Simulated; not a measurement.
Method: PBE (plane waves to 420 eV, PAW).

Host crystal: corundum, with a band gap (PBE, scalar-relativistic without spin-orbit coupling).

Plane-averaged electrostatic potential energy along the normal, in eV from the highest filled level, for S on the 1x1 (01-12) surface of corundum (cut with top plane 2 O), one in a 1x1 cell, started at the site 'top O':

(z (Å), V (eV)): (5.34, 5.32); (5.64, 5.32); (5.94, 5.32); (6.23, 5.32); (6.53, 5.32); (6.83, 5.31); (7.12, 5.31); (7.42, 5.30); (7.72, 5.28); (8.02, 5.23); (8.31, 5.09); (8.61, 4.74); (8.91, 3.84); (9.20, 0.59); (9.50, -3.95); (9.80, -5.82); (10.09, -6.19); (10.39, -7.29); (10.69, -8.99); (10.98, -6.98); (11.28, -4.46); (11.58, -5.70); (11.88, -6.04); (12.17, -3.01); (12.47, 0.28); (12.77, -2.24); (13.06, -5.62); (13.36, -5.86); (13.66, -4.93); (13.95, -6.53); (14.25, -8.33); (14.55, -6.87); (14.84, -5.47); (15.14, -6.10); (15.44, -5.77); (15.73, -2.38); (16.03, 0.36); (16.33, -2.96); (16.62, -6.00); (16.92, -5.87); (17.22, -5.17); (17.52, -6.81); (17.81, -7.96); (18.11, -6.34); (18.41, -5.28); (18.70, -6.19); (19.00, -5.57); (19.30, -2.03); (19.59, 0.97); (19.89, 1.02); (20.19, 1.26); (20.48, 1.84); (20.78, 3.20); (21.08, 4.97); (21.38, 5.80); (21.67, 6.11); (21.97, 6.23); (22.27, 6.28); (22.56, 6.30); (22.86, 6.31); (23.16, 6.31); (23.45, 6.31); (23.75, 6.31); (24.05, 6.31); (24.34, 6.31); (24.64, 6.31)

Slab: 31 atoms, 9.1 Å thick at the start under the adsorbate (thin: gaps and levels are the slab's own); k 4x4x1, smearing 0.01 eV, dipole-corrected; 14 atoms held, the rest relaxed; no symmetry held; spin-polarised, no spin-orbit, no U, no dispersion correction. The starting moment vanished. At the end it is bonded to Al + O. In PBE it is, or lies within 0.03 eV of, the lowest of the starts that converged.

Problem. The surface cell has an area of 24.92 Å². What dipole along the normal does the step between the two vacuum levels imply?

Solution. the top vacuum level lies 1.00 eV above the bottom one; p = −ε₀ A ΔV (ε₀ = 0.005526 e/(V·Å)) gives -0.14 e·Å a cell.
